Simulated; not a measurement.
# Worked energetics: Si(100)-2x1:H with two OH

Si(100)-2x1:H with two OH, 5 layers, surface cell 7.7 x 15.3 Å, 2x1x1 k points. All values below come from PBE-D3(BJ) (plane waves to 420 eV, PAW). The slab states were run without spin polarisation. No spin-orbit coupling. Saddle heights at 0 K without zero-point terms (NEB or saddle search) between ends relaxed from single starting guesses; cell and mesh not converged. The saddle order is not shown.

Elementary step: the surface fragment of TMI exchanges a second ligand with a neighbouring O-H group, starting from the surface left by an earlier step (TMI exchanges a ligand with a surface O-H group and alkane forms), after CH4 has left.

Total energies of the cell in eV (only differences have meaning):

```tsv
state	energy (eV)
start	-33135.256
top of the barrier	-33134.278
end	-33135.400
```

Q: Work out the barrier, the reaction energy, the back barrier, the rate at 773 K and the temperature at which it reaches one per second, for an assumed prefactor of 1e13 per second.

A: Barrier = -33134.278 - (-33135.256) = 0.98 eV. Reaction energy = -33135.400 - (-33135.256) = -0.14 eV. Back barrier = -33134.278 - (-33135.400) = 1.12 eV.
With an assumed prefactor of 1e13 per second, the rate at 773 K (kT = 0.0666 eV) is 1e13 x exp(-0.98 / 0.0666) = about 10^6.6 per second, and it reaches one per second at T = 0.98 / (8.617e-5 x ln 1e13) = about 380 K. A hydrogen atom moves in this step, so zero-point energy and tunnelling, left out here, usually make it faster, above all at low temperature.

Here TMI is trimethylindium.
